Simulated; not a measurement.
## Ba: Sr on a Ba site

Start from a 12-atom supercell of Ba in the bcc (W type) structure (space group Im-3m, No. 229; a = 5.069 Å) at its relaxed geometry.

Perturbation: one Ba atom is replaced by Sr, atoms relaxed at fixed cell, starting from a slightly rattled geometry.

Level of theory: r2SCAN/PAW, scalar-relativistic without spin-orbit coupling. k-mesh 4×4×3 (Γ-centred); smearing 0.05 eV (Fermi–Dirac).

The largest displacement of a host atom from its site in the perfect cell amounts to 0.02 Å and the mean distance from the defect site to its nearest host atoms stays essentially unchanged (438 pm around Sr against 439 pm in the perfect cell).

Cost of the whole job for the changed cell (relaxation, final SCF and bands): about 29 core-minutes (a rough figure).

In so small a cell the defect repeats every few ångströms: this is an ordered compound, not a dilute defect. The defect cell is not spin-polarised.
